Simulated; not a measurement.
**Te (space group P3_121, No. 152; made of chains)**

```
CELL_PARAMETERS angstrom
      4.31744     0.00000     0.00000
     -2.15872     3.73902     0.00000
      0.00000     0.00000     5.95662
ATOMIC_POSITIONS crystal
  Te 0.28383 0.00000 0.33333
  Te 0.00000 0.28383 0.66667
  Te 0.71617 0.71617 0.00000
```

All numbers come from an electronic-structure code, PBEsol, PAW, cutoff 420 eV, without spin-orbit coupling. k-mesh 9×9×6 (Γ-centred); smearing 0.05 eV (Fermi–Dirac).

| Item | Value |
|---|---|
| Volume per atom | 32.05 Å³ |
| Density | 6.61 g/cm³ |
| Band gap | 0.009 eV (direct, at H; read on the k-mesh above, so nearly closed) |
| Total energy | -6901.512 eV/atom (σ→0; compares only within this code and set-up) |

Spin-orbit coupling, missing from the scalar runs, can matter with Te. No phonon test of stability was made. No dispersion term is included in the PBEsol runs. The zero or small gap of Te can change with the level of theory.
